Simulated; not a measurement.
Consider Be in the hcp (Mg type) structure (space group P6_3/mmc, No. 194).

```
CELL_PARAMETERS angstrom
      2.26371     0.00000     0.00000
     -1.13186     1.96043     0.00000
      0.00000     0.00000     3.56389
ATOMIC_POSITIONS crystal
  Be 0.33333 0.66667 0.75000
  Be 0.66667 0.33333 0.25000
```

The other end (x = 1) is Sr in the hcp (Mg type) structure (space group P6_3/mmc, No. 194; a model cell): 57.11 Å³/atom, gap zero; this end may not be an ambient phase.

Method: r2SCAN, without spin-orbit coupling.

For the base:

| Quantity | Value |
|---|---|
| Shortest interatomic distance | 2.210 Å |

Modification: a fraction x = 0.375 of the Be sites is given to Sr, ordered in a cell of 8 atoms (starting symmetry Pmm2) and fully relaxed.

Starting cell:

```
CELL_PARAMETERS angstrom
      0.00000     0.00000    -5.32372
      0.00000    -5.85697     0.00000
     -6.76304     0.00000     0.00000
ATOMIC_POSITIONS crystal
  Sr 0.25000 0.66667 0.00000
  Be 0.25000 0.66667 0.50000
  Sr 0.25000 0.16667 0.75000
  Sr 0.25000 0.16667 0.25000
  Be 0.75000 0.83333 0.75000
  Be 0.75000 0.83333 0.25000
  Be 0.75000 0.33333 0.50000
  Be 0.75000 0.33333 0.00000
```

Q: What does the calculation give for the mixing energy after the change?

A: The mixing energy is +0.42 eV/atom (to 0.01 eV only: unlike meshes or grids).

Q: How does this affect the shortest interatomic distance?

A: The shortest interatomic distance drops by 0.104 Å, from 2.210 Å to 2.106 Å.

Q: What happens to the deviation of the volume from the linear?

A: The deviation of the volume from the linear (Vegard-type) interpolation amounts to -17.3 %.

These are small ordered cells, not random alloys; other orderings at the same x differ. Stability against distortions was not tested. Under x(Sr) = 0.375, 8 atoms, Pmm2 the cell changed shape so far that it is another structure. This is not the structure that Sr has at room temperature and ambient pressure.
